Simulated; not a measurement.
A stack in vacuum: HfS2 (1×1) on ZrS2 (1×1), started at antiparallel, no shift (ZrS2 octahedral (1T); HfS2 octahedral (1T); facing S atop S, which symmetry holds and which is mostly a maximum against sliding; layers strained to one cell).

Levels used, each named beside its values: PBE+D3(BJ) (plane waves to 420 eV, PAW); PBE+D3(BJ) with spin-orbit coupling (plane waves to 420 eV, PAW); HSE06 (plane waves to 420 eV, PAW). Geometries and values that name no level are of the first. Values not marked SOC have no spin–orbit coupling; PBE gaps are too small against experiment. Its k-point mesh 9×9×1, Fermi–Dirac width 0.01 eV. HSE06 ran on meshes of its own (9×9×1); its edges and gaps are taken over the mesh and over extra points off it, mostly where PBE has its edges. A dipole correction is on.

### Question
Predict its spacing, binding, gap and band alignment.

### Answer
- gap between facing atomic planes = 3.38 Å
- step of the vacuum level across the stack (top less bottom) = -0.05 eV
- in-plane strain of HfS2 against the same sheet relaxed alone = +0.9 %
- interaction energy of the frozen layers = -16.4 meV/Å²
- interaction energy without the D3 term at this geometry = +2.9 meV/Å²
- PBE gap over the mesh and listed points off it = 1.05 eV, indirect (lowest direct gap 1.68 eV)
- valence and conduction edges under the vacuum level of the lower face = 6.42 and 5.37 eV
- HSE06 gap at the same geometry = 1.85 eV
- PBE+SOC gap at the same geometry = 1.00 eV
- valence and conduction offsets, upper less lower, from the shift of the potential inside the sheets = -0.04 and +0.17 eV
- pair of offsets from the separate layers' vacuum levels = 0.00 and +0.21 eV
